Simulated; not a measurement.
Consider a hypothetical 16-atom cell of (Y,La)N derived from wurtzite (YN and LaN themselves take the rocksalt structure), its layers nearly flat at the start below, with atoms and cell then relaxed; site fractions Y 0.500, La 0.500, short-range order -0.33 among the nearest mixed sites of the first mixed sublattice (0 is random, a negative value favours unlike neighbours), space group Pna2_1 at the end, an ordered arrangement that its symmetry holds. Its start:

```yaml
crystal:
  lattice:
    - [8.37368, 0.00000, 0.00000]
    - [0.00000, 7.17480, 0.00000]
    - [0.00000, 0.00000, 5.13510]
  atoms:
    - { symbol: La, position: [0.99872, 0.33957, 0.93647] }
    - { symbol: Y, position: [0.49982, 0.32314, 0.93837] }
    - { symbol: La, position: [0.25128, 0.83957, 0.93647] }
    - { symbol: Y, position: [0.75018, 0.82314, 0.93837] }
    - { symbol: Y, position: [0.25018, 0.17686, 0.43837] }
    - { symbol: La, position: [0.75128, 0.16043, 0.43647] }
    - { symbol: La, position: [0.49872, 0.66043, 0.43647] }
    - { symbol: Y, position: [0.99982, 0.67686, 0.43837] }
    - { symbol: N, position: [0.01509, 0.35151, 0.44087] }
    - { symbol: N, position: [0.49182, 0.32161, 0.43629] }
    - { symbol: N, position: [0.23491, 0.85151, 0.44087] }
    - { symbol: N, position: [0.75818, 0.82161, 0.43629] }
    - { symbol: N, position: [0.25818, 0.17839, 0.93629] }
    - { symbol: N, position: [0.73491, 0.14849, 0.94087] }
    - { symbol: N, position: [0.51509, 0.64849, 0.94087] }
    - { symbol: N, position: [0.99182, 0.67839, 0.93629] }
```

Computed with PBE (plane waves to 420 eV, PAW). No spin–orbit coupling; PBE gaps are too small against experiment. Its k-point mesh 3×4×4, Fermi–Dirac width 0.01 eV.

### Question
Predict the alloy's volume, bond lengths and gap.

### Answer
| Quantity | Value |
|---|---|
| volume per atom | 19.74 Å³ |
| La–N bonds (within 1.22 times the sum of covalent radii) | 2.575 Å on average, from 2.413 to 3.054 (20) |
| N–Y bonds (within 1.22 times the sum of covalent radii) | 2.302 Å on average, from 2.283 to 2.319 (16) |
| PBE gap over the mesh and listed points off it | 1.88 eV |
